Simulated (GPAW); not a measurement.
# Input and output of a self-consistent single point for RbAlO₃ (Pm-3m, 5 atoms in the cell) (GPAW)

Computed with PBEsol, GPAW PAW datasets PBEsol (made by gpaw-setup) (plane waves; GPAW).

Input as run:

```python
from ase import Atoms
from ase.units import GPa
from gpaw import GPAW, PW

atoms = Atoms(['Rb', 'Al', 'O', 'O', 'O'],
              cell=[[3.944070, 0.000000, 0.000000],
                    [0.000000, 3.944070, 0.000000],
                    [0.000000, 0.000000, 3.944070]],
              positions=[[0.000000, 0.000000, 0.000000],
                         [1.972035, 1.972035, 1.972035],
                         [1.972035, 1.972035, 0.000000],
                         [0.000000, 1.972035, 1.972035],
                         [1.972035, 0.000000, 1.972035]],
              pbc=True)

calc = GPAW(mode=PW(950),
            xc='PBEsol',
            kpts={'size': (8, 8, 8), 'gamma': True},
            occupations={'name': 'methfessel-paxton', 'width': 0.05, 'order': 1},
            nbands=-11,
            convergence={'forces': 0.001},
            symmetry={'symmorphic': False, 'tolerance': 0.0005},
            maxiter=120,
            txt='-')

atoms.calc = calc

energy = atoms.get_potential_energy()
print('Energy (eV):', round(energy, 6))
forces = atoms.get_forces()
print('Forces (eV/Ang):')
print(forces.round(5))
stress = atoms.get_stress()
print('Stress (GPa, Voigt):', (stress / GPa).round(4))
```

Output, abridged:

```
Input parameters:
  convergence: {forces: 0.001}
  kpts: {gamma: True,
         size: (8, 8, 8)}
  maxiter: 120
  mode: {ecut: 950.0,
         name: pw}
  nbands: -11
  occupations: {name: methfessel-paxton,
                order: 1,
                width: 0.05}
  symmetry: {symmorphic: False,
             tolerance: 0.0005}
  xc: PBEsol

species:
  Rb:
    name: Rubidium
    Z: 37.0
    valence: 9
    core: 28
    charge: 0.0
    file: Rb.PBEsol.gz

    # Using partial waves for Rb as LCAO basis

  Al:
    name: Aluminium
    Z: 13.0
    valence: 3
    core: 10
    charge: 0.0
    file: Al.PBEsol.gz

    # Using partial waves for Al as LCAO basis

  O:
    name: Oxygen
    Z: 8.0
    valence: 6
    core: 2
    charge: 0.0
    file: O.PBEsol.gz

    # Using partial waves for O as LCAO basis

Reference energy: -93744.960256  # eV

Spin-paired calculation

Convergence criteria:
 Maximum [total energy] change in last 3 cyles: 0.0005 eV / valence electron
 Maximum integral of absolute [dens]ity change: 0.0001 electrons / valence electron
 Maximum integral of absolute [eigenst]ate change: 4e-08 eV^2 / valence electron
 Maximum change in the atomic [forces] across last 2 cycles: 0.001 eV/Ang OR
Maximum error relative to the maximum force is below inf
 Maximum number of scf [iter]ations: 120

Symmetries present (total): 48
Symmetries with fractional translations: 0
512 k-points: 8 x 8 x 8 Monkhorst-Pack grid + [1/16,1/16,1/16]
35 k-points in the irreducible part of the Brillouin zone
       k-points in crystal coordinates                weights
   0:     0.00000000    0.00000000    0.00000000          1/512
   1:     0.12500000    0.00000000    0.00000000          6/512
   2:     0.12500000    0.12500000    0.00000000         12/512
   [... 7 lines left out ...]
          ...
  34:     0.50000000    0.50000000    0.50000000          1/512

Wave functions: Plane wave expansion
  Cutoff energy: 950.000 eV
  Number of coefficients (min, max): 4028, 4098
  Pulay-stress correction: 0.000000 eV/Ang^3 (de/decut=0.000000)

Occupation numbers: Methfessel-Paxton:
  width: 0.0500  # eV
  order: 1

Eigensolver

Densities:
  Coarse grid: 30*30*30 grid
  Fine grid: 60*60*60 grid
  Total Charge: 0.000000

Density mixing:
  Method: separate
  Backend: pulay
  Linear mixing parameter: 0.05
  old densities: 5
  Damping of long wavelength oscillations: 50

Hamiltonian:
  XC and Coulomb potentials evaluated on a 60*60*60 grid
  External potential:
    NoExternalPotential

XC parameters: PBEsol with 2 nearest neighbor stencil

Number of atoms: 5
Number of atomic orbitals: 21
Number of bands in calculation: 26
Number of valence electrons: 30
Bands to converge: occupied

Density initialized from atomic densities
  21 bands from LCAO basis set
  5 bands from random numbers

Atomic positions and initial magnetic moments

Positions:
   0 Rb     0.000000    0.000000    0.000000    ( 0.0000,  0.0000,  0.0000)
   1 Al     1.972035    1.972035    1.972035    ( 0.0000,  0.0000,  0.0000)
   2 O      1.972035    1.972035    0.000000    ( 0.0000,  0.0000,  0.0000)
   3 O      0.000000    1.972035    1.972035    ( 0.0000,  0.0000,  0.0000)
   4 O      1.972035    0.000000    1.972035    ( 0.0000,  0.0000,  0.0000)

Unit cell:
           periodic     x           y           z      points  spacing
  1. axis:    yes    3.944070    0.000000    0.000000    30     0.1315
  2. axis:    yes    0.000000    3.944070    0.000000    30     0.1315
  3. axis:    yes    0.000000    0.000000    3.944070    30     0.1315

  Lengths:   3.944070   3.944070   3.944070
  Angles:   90.000000  90.000000  90.000000

Effective grid spacing dv^(1/3) = 0.1315

     iter     time        total  log10-change:
                         energy   eigst   dens  force
iter:   1 --:--:--   -30.028740
iter:   2 --:--:--   -29.738543   -1.50  -1.08
iter:   3 --:--:--   -28.966603   -1.73  -1.14
iter:   4 --:--:--   -29.065600   -1.58  -1.37
iter:   5 --:--:--   -28.874054   -1.89  -1.50
iter:   6 --:--:--   -28.877306   -3.35  -2.28
iter:   7 --:--:--   -28.876169c  -3.68  -2.61
iter:   8 --:--:--   -28.876023c  -4.62  -2.59
iter:   9 --:--:--   -28.876007c  -5.91  -3.44
iter:  10 --:--:--   -28.876004c  -5.93  -3.64
iter:  11 --:--:--   -28.875991c  -6.12  -3.71
iter:  12 --:--:--   -28.875991c  -8.19c -4.42c
iter:  13 --:--:--   -28.875991c  -8.08c -4.45c -22.92c

Converged after 13 iterations.

Dipole moment: (-0.000000, -0.000000, -0.000000) |e|*Ang

Energy contributions relative to reference atoms: (reference = -93744.960256)

Kinetic:        +24.744179
Potential:      -23.862684
External:        +0.000000
XC:             -30.349147
Entropy (-ST):   +0.001367
Local:           +0.590749
SIC:             +0.000000
--------------------------
Free energy:    -28.875536
Extrapolated:   -28.875991

Showing only first 2 kpts
 Kpt  Band  Eigenvalues  Occupancy
  0    13      3.80495   -0.00000
  0    14      3.80495   -0.00000
  0    15      3.80495   -0.00000
  0    16      9.43555    0.00000

  1    13      3.53360    2.04072
  1    14      3.73606   -0.00373
  1    15      3.73606   -0.00373
  1    16      9.78589    0.00000

Fermi level: 3.61656

No gap
No difference between direct/indirect transitions
Energy (eV): -28.875991

Forces in eV/Ang:
  0 Rb   -0.00000    0.00000    0.00000
  1 Al    0.00000    0.00000    0.00000
  2 O    -0.00000   -0.00000    0.00000
  3 O     0.00000    0.00000    0.00000
  4 O     0.00000    0.00000    0.00000

Stress tensor:
     0.033063     0.000000     0.000000
     0.000000     0.033063     0.000000
     0.000000     0.000000     0.033063
Stress (GPa, Voigt): [5.2973 5.2973 5.2973 0.     0.     0.    ]
```

The run converged in 13 iterations. GPAW prints stress with tension positive.

The starting cell comes from a database of computed structures (which also holds hypothetical and non-ambient phases and stackings), without a prior relaxation at this level. The run gives no clean gap (levels at the Fermi energy touch, overlap or are partly filled at this smearing), which alone does not show that the compound is a metal. With Rb⁺, Al³⁺ and O²⁻ the formula is two electrons short, so the O 2p bands hold holes. These can carry magnetic moments, but the run is spin-paired and no spin-polarised state was tried.

Cost on one core of a shared machine: roughly 70 s.
